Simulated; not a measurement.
Band structure of MgF2 (P1, 6 atoms in the cell).

```
CELL_PARAMETERS angstrom
      4.61520     0.00000     0.00000
      0.00000     4.61520     0.00000
      0.00000     0.00000     3.04778
ATOMIC_POSITIONS crystal
  Mg 0.48720 0.47460 0.52979
  Mg 0.00803 0.99649 0.97876
  F  0.69327 0.69688 0.99417
  F  0.30772 0.33959 0.01314
  F  0.79585 0.20751 0.48972
  F  0.20793 0.78493 0.49443
```

Method: PBEsol, PAW files made with PBE (plane waves).

Settings: kpoints.mp_grid.grid = 4 4 6; hamiltonian.xc = pbesol; hamiltonian.pseudopotentials = {kind: paw} (the program's default PAW files); scf.occupations.method = fermi_dirac; scf.occupations.width = 0.02 eV; kpoints.band_path.npoints = 8.

The starting cell comes from a database of computed structures (which also holds hypothetical and non-ambient phases and stackings), without a prior relaxation at this level. Its atoms were displaced at random from the sites of space group no. 136.

Problem. Predict the gap along the standard path and the places of the band edges.

Solution. The gap along the path is 6.53 eV, direct at Γ to within 0.01 eV.

Levels in eV from the top of the valence band on the path, bands 21 to 28:
```
point     21     22     23     24     25     26     27     28
-----  -----  -----  -----  -----  -----  -----  -----  -----
Γ      -0.83  -0.58  -0.46   0.00   6.53  11.45  12.00  13.33
X      -1.34  -1.03  -0.65  -0.21   8.54   9.47  12.67  13.36
M      -1.16  -1.03  -0.77  -0.65   9.78  10.52  11.14  11.64
Z      -1.54  -1.26  -1.19  -0.66  10.85  11.26  13.89  14.52
R      -1.16  -1.05  -0.82  -0.45  11.28  12.07  12.89  13.55
A      -1.12  -0.99  -0.61  -0.27  11.93  12.16  12.87  12.93
```

Keys are those of the program.
